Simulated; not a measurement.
Functionals compared on the (110) surface of tetragonal SrTiO3 in its 1x1 cell (cut with top plane 2 O + 2 Sr, bottom plane 2 O + 2 Sr), relaxed from an ideal cut (the real face may reconstruct), outermost plane spacing 1.79 Å in the ideal cut (one of several cuts of this face), with 2 Sr, 2 O a cell over the bulk's ratio, in the program (plane waves, PAW). The structure was relaxed with PBE; the other rows are single points on it, each with its references at the same level. Cutoff 420 eV (500 eV for r2SCAN). HSE06 used the coarser mesh 3x3x1.

Set-up: 34 atoms, O20Sr8Ti6, 11.8 Å thick at the start; mesh 5x5x1; 0.025 eV smearing; dipole correction on; all atoms relaxed; held to the start's symmetry, so lower structures may exist; no spin, no spin-orbit, no U. These notes are the PBE run's.

```csv
functional,ionisation potential (eV),rough cost of the single point
PBE,4.01,–
LDA,4.38,very roughly 120 core-seconds
PBEsol,4.07,very roughly 2.1 core-minutes
RPBE,?,about 120 core-seconds (a rough figure)
r2SCAN,4.20,around 4 core-minutes (rough)
HSE06,4.88,around 30 core-minutes (rough)
```

Problem. Some entries are withheld; supply them.

Solution. 
- RPBE, ionisation potential (eV): 3.86

The program is a code for electronic structure.
